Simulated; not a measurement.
A 64-atom cell of Li on the C site in diamond, charge −2, off equilibrium (a step of a relaxation). Computed with PBE, PAW (plane waves to 420 eV). 2×2×2 shifted k-points, spin-polarised from a moment of 1 μB. The relaxation began from the geometry relaxed at the charge before, with small random moves.

```
64
Lattice="7.143 0.000 0.000 0.000 7.143 0.000 0.000 0.000 7.143" Properties=species:S:1:pos:R:3 pbc="T T T"
Li    -0.003    -0.008     0.002
C      0.026     1.788     1.790
C      1.002     0.995     0.998
C      0.889     2.690     2.692
C      1.793     0.017     1.789
C      1.793     1.788     0.021
C      2.695     0.883     2.691
C      2.696     2.688     0.885
C      0.006    -0.002     3.572
C     -0.018     1.793     5.351
C      0.894     0.888     4.470
C      0.894     2.672     6.254
C      1.795    -0.021     5.354
C      1.788     1.781     3.575
C      2.677     0.887     6.255
C      2.680     2.672     4.468
C      0.005     3.572     0.001
C     -0.018     5.348     1.797
C      0.893     4.469     0.890
C      0.895     6.251     2.675
C      1.788     3.574     1.784
C      1.795     5.351    -0.020
C      2.681     4.465     2.677
C      2.678     6.251     0.890
C      0.005     3.569     3.572
C      0.028     5.350     5.349
C      0.892     4.449     4.451
C      1.003     6.143     6.143
C      1.788     3.564     5.360
C      1.789     5.358     3.568
C      2.696     4.449     6.258
C      2.697     6.256     4.453
C      3.577    -0.003     0.001
C      3.582     1.780     1.783
C      4.476     0.886     0.890
C      4.472     2.673     2.676
C      5.356    -0.024     1.796
C      5.359     1.789    -0.021
C      6.259     0.887     2.675
C      6.258     2.672     0.889
C      3.576    -0.002     3.572
C      3.571     1.781     5.360
C      4.456     0.884     4.451
C      4.457     2.689     6.258
C      5.358     0.020     5.350
C      5.365     1.782     3.567
C      6.154     0.999     6.141
C      6.264     2.692     4.450
C      3.577     3.570     0.000
C      3.571     5.357     1.785
C      4.457     4.449     0.888
C      4.455     6.255     2.693
C      5.365     3.564     1.784
C      5.359     5.353     0.021
C      6.262     4.447     2.695
C      6.150     6.141     1.009
C      3.576     3.569     3.572
C      3.581     5.359     5.361
C      4.472     4.465     4.469
C      4.476     6.253     6.254
C      5.365     3.575     5.360
C      5.364     5.356     3.578
C      6.260     4.468     6.253
C      6.260     6.251     4.468
```

Q: Which atoms (counted from 1) feel the largest forces, and how much energy is released by the end of this relaxation?

A: 
```
atom     Fx     Fy     Fz  size (eV/Å)
----  -----  -----  -----  -----------
C3    -0.10   0.11   0.20         0.25
C28   -0.06  -0.08  -0.15         0.18
```
Relaxation lowers the energy by 0.009 eV.
